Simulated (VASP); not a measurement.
## BaHfO3: transverse stress against strain

BaHfO3 (cubic perovskite, Pm-3m, 14.833 Å³/atom and stress up to 0.20 GPa in the relaxed cell, cube axes along x, y and z) under a strain ε along a cube axis (axis z), the other axes held. PBE in VASP (plane waves, PAW), 600 eV, 8×8×8 Γ-centred mesh, Gaussian smearing 0.05 eV; ions are relaxed, or left where forces stay under 0.02 eV/Å, within the symmetry of each cell. Stress is positive for a compressed cell.

Here s stands for strain and y for stress xx.

```csv
strain (%),stress xx (GPa)
-2.00,?
-1.00,0.64
-0.50,0.22
0.00,-0.20
0.50,-0.60
1.00,-0.99
```

Fit y of the 5 rows that show it with a straight line. Means: s 0, y -0.186. About the means, the sum of products is -2.0400 and the sum of squares of s is 2.5000; the slope is their ratio. Least squares gives y = -0.186 - 0.8160·s. Residuals (row less fit): 0.010, -0.002, -0.014, -0.006, 0.012; standard error 0.013 (degrees of freedom: 3). The slope gives the elastic constant C12 = 81.6 ± 0.8 GPa (± standard error of the fit, which holds the terms cut off).

### Question
Predict the withheld y at s = -2.00 from the fit, and compare with the calculation.

### Answer
y = -0.186 - 0.8160 × (-2.0) = 1.446 GPa. The calculation gives 1.52 GPa, 0.074 GPa above the prediction (2.9 % of the range of y in the table). The row lies outside the fitted rows, so this is an extrapolation. From the scatter of the fitted rows alone, a prediction at this place has a standard error of 0.021 GPa, so the miss is 3.5 times that.

A polynomial of degree 2 through the 8 other runs of the series gives 1.52 there, so most of the miss is curvature that the fit leaves out. The primitive cell can neither tilt nor turn polar against its symmetry, as such crystals can under strain. Rows are the converged runs of the series near zero and its far end, less any whose ions stayed unrelaxed beside relaxed ones; series whose fitted rows scatter by over a few per cent of the range, as at a crossing or softening among them, aren't shown in this form. Most that stay on the fit to the last digits aren't either.
